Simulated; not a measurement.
Terminations of the (100) surface of germanium, measured from the surface '1 pair of surface atoms bonded, H on every dangling bond'. Atoms come from or go to: C: graphite, Cl: ½ Cl2(g), Ga: alpha gallium, Ge: germanium, H: ½ H2(g), P: black phosphorus, Si: silicon. ΔE is the energy of forming the row's surface from that one (negative: more stable at these reservoirs); the vacuum level's shift is aligned on the shared bottom. No zero-point or thermal terms. These are constructed structures in small cells; real faces may alloy, dewet or reconstruct in larger ones, and not all known structures of the face are among them. Slabs of about 17 Å with all that they carry, Fermi-Dirac smearing of 0.025 eV. Bottom of the slabs: built like the top, H on every dangling bond, free. Relaxed from the named starts with such symmetry as they have, on meshes of like density; energies extrapolated to zero smearing; no spin-orbit coupling, no U. Spin-polarised runs, if any, are marked in brackets, and their order is one that fits the cell; the others ran without spin. Where a second, spin-polarised start was run, the lower counts. A dash marks a value that is undefined for that row (no clear gap, or no work function of a gapped slab) or was not read reliably on its mesh.

These are PBE (plane waves to 420 eV, PAW) values and carry that method's errors.

```csv
surface,atoms added per 1x1,ΔE per 1x1 (eV),shift of the vacuum level (eV),work function (eV)
"1 pair of surface atoms bonded, Si on all atoms bonded under the surface atoms, H on every dangling bond","-1 Ge, +1 Si",0.08,-0.02,–
"1 pair of surface atoms bonded, C on one of 2 atoms under the surface, H on every dangling bond (like top atoms buckled by 0.7 Å)","+0.5 C, -0.5 Ge",1.39,0.12,–
"1 pair of surface atoms bonded, C on one of 2 surface atoms, no caps (3 C–Ge bonds formed)","+0.5 C, -0.5 Ge, -1 H",1.78,0.07,–
"1 pair of surface atoms bonded, Si on all atoms bonded under the surface atoms, no caps","-1 Ge, -1 H, +1 Si",0.66,0.08,–
"1 pair of surface atoms bonded, Si on one of 2 atoms under the surface, no caps","-0.5 Ge, -1 H, +0.5 Si",0.57,0.09,–
"1 pair of surface atoms bonded, CH3 on every dangling bond","+1 C, +2 H",-0.77,-0.80,–
"1 pair of surface atoms bonded, Cl on every dangling bond","+1 Cl, -1 H",-1.41,1.53,–
"1 pair of surface atoms bonded, P on one of 2 surface atoms, no caps [spin start, no net moment]","-0.5 Ge, -1 H, +0.5 P",0.34,0.40,4.80
"1 pair of surface atoms bonded, Ga on one of 2 surface atoms, no caps [spin start, no net moment]","+0.5 Ga, -0.5 Ge, -1 H",…,0.05,4.63
"1 pair of surface atoms bonded, H on 1 of 2 dangling bonds, none on a paired Ge at depth 0.0 Å [spin, 0.3 μB a cell]",-0.5 H,0.34,0.08,4.59
"1 pair of surface atoms bonded, Cl on a paired Ge at depth 0.0 Å, H on the other 1 dangling bonds","+0.5 Cl, -0.5 H",-0.73,0.99,–
"1 pair of surface atoms bonded, P on one of 2 atoms under the surface, no caps [spin start, no net moment]","-0.5 Ge, -1 H, +0.5 P",…,0.08,4.41
```

Question: What belongs in the gaps?

Answer: 
- 1 pair of surface atoms bonded, Ga on one of 2 surface atoms, no caps [spin start, no net moment], ΔE per 1x1 (eV): 0.39
- 1 pair of surface atoms bonded, P on one of 2 atoms under the surface, no caps [spin start, no net moment], ΔE per 1x1 (eV): 0.41
